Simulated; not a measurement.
## BN: thickness series

Start from BN in the wurtzite structure (space group P6_3mc, No. 186).

```xyz
4
Lattice="2.5440 0.0000 0.0000 -1.2720 2.2031 0.0000 0.0000 0.0000 4.2077" Properties=species:S:1:pos:R:3 pbc="T T T"
B      1.2720     0.7344     4.2073
B      0.0000     1.4688     2.1034
N      1.2720     0.7344     2.6311
N      0.0000     1.4688     0.5272
```

Cartesian axes are those of the cell as printed.

Free-standing slabs (4 atom(s) a layer) normal to the y axis with 15 Å of vacuum; in-plane cell held at bulk, atoms relaxed. The slabs of 1, 2 and 3 layers flatten into graphite-like BN sheets, strained to the wurtzite in-plane cell, while the slab of 4 layers stays buckled, so the series compares two kinds of structure and not thickness alone.

Level of theory: r2SCAN (PAW, without spin-orbit coupling).

Candidates:
(a) 1 layer
(b) 3 layers
(c) 2 layers
(d) 4 layers

For the base:

The band gap comes out as 5.75 eV.

Problem. Order them by band gap, highest first.

Solution. (a) 1 layer (5.22 eV), (c) 2 layers (5.03 eV), (b) 3 layers (4.96 eV), (d) 4 layers (4.29 eV)

Whether these cells are dynamically stable was not tested.
